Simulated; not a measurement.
Start from Cu in the fcc (Cu type) structure (space group Fm-3m, No. 225; a = 3.5184 Å; relaxed with 0.1 eV smearing). Axes: x, y, z lie along the cube axes.

Method: LDA/PAW, without spin-orbit coupling.

Strains are applied to the cell and any free atomic positions relax.

One change was made to it. Results:

```json
[
 {"quantity": "energy relative to the base (free energy F)", "base": "0 meV/atom", "after": "+1.0 meV/atom"},
 {"quantity": "shortest interatomic distance", "base": "2.488 Å", "after": "2.466 Å"}
]
```

Which of these changes matches the shifts?
A. tensor shear ε_xy = +0.86 %
B. tensor shear ε_xy = +2.00 %
C. tensor shear ε_xy = +0.29 %
D. tensor shear ε_xy = +1.43 %

A, tensor shear ε_xy = +0.86 %. For comparison, the shortest interatomic distance in the other runs: tensor shear ε_xy = +0.29 % gives 2.481 Å; tensor shear ε_xy = +1.43 % gives 2.452 Å; tensor shear ε_xy = +2.00 % gives 2.438 Å.

Whether these cells are dynamically stable was not tested. All final runs are without spin polarisation.
